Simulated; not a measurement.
Consider CsPbBr3 in the cubic perovskite structure (space group Pm-3m, No. 221; a = 5.872 Å).

Modification: full substitution Cs → Na, then cell and atoms are relaxed.

Levels (PAW, earlier PAW set): PBEsol (420 eV, no SOC); r2SCAN (500 eV, no spin-orbit coupling); HSE06 (420 eV, no spin-orbit coupling); PBEsol+SOC (420 eV, with spin-orbit coupling).

At the geometry relaxed with PBEsol, these levels gave the following band gaps, in shuffled order: (a) 1.87 eV, (b) 0.17 eV, (c) 1.99 eV, (d) 1.41 eV.

Problem. Match each gap to its level.

Solution. (a) r2SCAN; (b) PBEsol+SOC; (c) HSE06; (d) PBEsol.

Single points use the geometry relaxed with PBEsol. HSE06 was sampled on its mesh, a few special points and the semilocal edge points, so its gap is an upper bound. Differences between runs with and without spin-orbit coupling are approximate. Spin-orbit coupling, missing from the scalar runs, can matter with Pb. No phonon test of stability was made. As relaxed here, NaPbBr3 is a hypothetical phase, not in the database extracts checked. Many cubic perovskites are stable only at high temperature; tilts and polar distortions were not tested. This is not the structure that CsPbBr3 has at room temperature and ambient pressure. A zero or small gap of NaPbBr3 can be the functional's error rather than a property of the material.
